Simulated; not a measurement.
Consider the energy of the free Si2 sheet (cell A) over Si (diamond, Fd-3m). Reaction: 2 Si (diamond) → cell A. A negative value means that the right-hand side lies lower. The value is per atom of the right-hand side.

Cell A: a sheet of composition Si2 built on Si (diamond, Fd-3m) (111), with 1 atoms on that crystal's sites, 2 atoms, hexagonal cell of 3.87 Å (13.0 Å²), symmetry P-3m1 within 0.02 Å, 0.4 Å thick under 16 Å of vacuum, in-plane vectors held at the crystal's; planes from bottom to top: Si2; spin state with PBE: run without spin, k-point mesh 9×9×1.
```yaml
crystal:
  lattice:
    - [3.86767, 0.00000, 0.00000]
    - [1.93383, 3.34950, 0.00000]
    - [0.00000, 0.00000, 16.44973]
  atoms:
    - { symbol: Si, position: [0.00000, 0.00000, 0.48633] }
    - { symbol: Si, position: [0.66667, 0.66667, 0.51367] }
```

Reference: Si (diamond, Fd-3m), 2 atoms in the cell, the relaxed perfect crystal repeated, atoms not moved again, k-point mesh 9×9×9 on the run's own vectors.

Plane-wave PAW calculations with the program, its PAW set soft_1, cutoff 420 eV, 500 eV for r2SCAN. The structures are at rest with PBE, within the held lattices; other levels are single points on them. HSE06 runs on coarser k-point meshes, mended by the PBE difference between the two meshes. Neutral cells; Fermi-Dirac smearing of at most 0.05 eV in the solids, energies taken to zero width. The lattices are those relaxed with PBE or held as stated, so at other levels the solids can be strained, which adds to the spread. A dispersion term (D3(BJ), or D4 for r2SCAN) was computed beside these levels and is taken off wherever the name lacks it. Space groups of crystals are read within 0.01 Å. Static lattices, no vibrational contributions. Cell A is buckled silicene, a Dirac semimetal without spin-orbit coupling: its bands touch at K, which the 9×9×1 mesh includes and the 5×5×1 mesh of HSE06 misses, so partly filled levels show up on the 9×9×1 mesh (PBE and r2SCAN) only. Cell A has symmetry P-3m1 within 0.02 Å and got no random move, so less symmetric positions, which may lie lower, weren't tried.

**Question.** What is the computed value (PBE)?

**Answer.** 642 meV/atom, for 2 Si (diamond) → cell A.

**Question.** What do the other levels give, and how wide is the spread?

**Answer.** 
| Level | value (meV/atom) | less PBE |
|---|---|---|
| r2SCAN | 713 | 71 |
| HSE06 | 730 | 88 |

The levels shown span 88 meV/atom, from PBE (642) to HSE06 (730).
